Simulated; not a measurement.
The parent structure is BaF2 in the fluorite structure (space group Fm-3m, No. 225; a = 6.246 Å). Axes: x, y, z lie along the cube axes.

Calculations: PBE, without spin-orbit coupling.

It is then changed as follows: biaxial strain −4.02 %, plane normal [001], relaxed out of plane (Cartesian); in-plane vectors clamped, the third vector and the atoms free.

Problem. How does this affect the out-of-plane strain and in-plane stress?

Solution. The out-of-plane strain is +3.61 %; the mean in-plane stress (compression positive) comes out as +4.0 GPa.

No phonon test of stability was made.
